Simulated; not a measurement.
For tetragonal perovskite PbTiO3, BLYP (plane waves, PAW) gives:

* **lattice parameter a**: 3.862 Å
* **c axis length**: 5.040 Å
* **band gap at the measured cell (atoms relaxed with PBEsol)**: 1.80 eV

What does PBE0 (plane waves, PAW) give for the same quantities?


- lattice constant a: 3.809 Å (decreases by 1.4 %)
- lattice parameter c: 4.665 Å (decreases by 7.4 %)
- band gap at the measured cell (atoms relaxed with PBEsol): 3.63 eV (grows by 1.83 eV)

For comparison: lattice constant a 3.88 Å (measured, 0 K, extrapolated to 0 K; as tabulated in Zhang et al. (2017), arXiv:1702.04817); lattice parameter c 4.155 Å (measured, 0 K, extrapolated to 0 K; as tabulated in Zhang et al. (2017), arXiv:1702.04817).

Changes are worked out from the printed values.

Unless a cell is named, each level is at its own relaxed cell (BLYP 15.03, PBE0 13.54 Å³/atom).

Levels without +SOC leave out spin–orbit coupling, which shifts energies and cells of such heavy elements.

Spin–orbit coupling is included only where a level's name says +SOC; with heavier elements it mostly lowers gaps and can invert bands. Density-functional gaps are differences of (generalised) Kohn–Sham levels.

Caveats: the cell is over a tenth larger than the published one: the level's own overestimate first of all, though another phase or state, or a fault of the published cell, is possible (BLYP). The program's density-functional and Hartree–Fock values are scalar-relativistic unless marked +SOC, with PAW data made under PBE.
